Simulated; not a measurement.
# What C vacancy does to C

Start from a 16-atom supercell of C in the diamond structure (space group Fd-3m, No. 227; a = 3.5716 Å) at its relaxed geometry.

The change: one C atom is removed, atoms relaxed at fixed cell, starting from a slightly rattled geometry.

Calculations: PBE, spin-orbit coupling left out. Γ-centred 6×6×6 mesh, Fermi–Dirac width 0.01 eV.

| quantity | base | changed | shift |
|---|---|---|---|
| largest displacement of a host atom from its site in the perfect cell | – | 0.11 Å | – |

Other magnetic orders, which the real material may have, were not ruled out. In so small a cell the defect repeats every few ångströms: this is an ordered compound, not a dilute defect. Starting moments died away, wholly or in part, for C vacancy; another magnetic solution may exist. The defect cell is spin-polarised and ends with 0.1 μB.
